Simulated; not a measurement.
The structure below was relaxed with PBEsol (PAW, scalar-relativistic without spin-orbit coupling).

```yaml
crystal:
  lattice:
    - [0.00000, 2.48845, 2.48845]
    - [2.48845, 0.00000, 2.48845]
    - [2.48845, 2.48845, 0.00000]
  atoms:
    - { symbol: Y, position: [0.00000, 0.00000, 0.00000] }
```

**Question.** Find the space group and the Wyckoff positions.

**Answer.** Space group Fm-3m (No. 225); a = 4.9769 Å, b = 4.9769 Å, c = 4.9769 Å, α = 90.00°, β = 90.00°, γ = 90.00°

| atom | site | symmetry | x | y | z |
|---|---|---|---|---|---|
| Y | 4a | m-3m | 0.0000 | 0.0000 | 0.0000 |

**Question.** Describe the coordination.

**Answer.** The crystal has 4 atoms in its conventional cell. Cell: a = b = c = 4.977 Å, α = β = γ = 90.00°. Y sees 12 Y at 3.519 Å. (Neighbours: up to the widest gap in distance over summed covalent radii, below 1.35, at either atom.)

Stability against distortions was not tested. The final runs are not spin-polarised. The cell was made from Sr by this change: Sr → Y; the result is a model cell. This is not the structure that Y has at room temperature and ambient pressure.
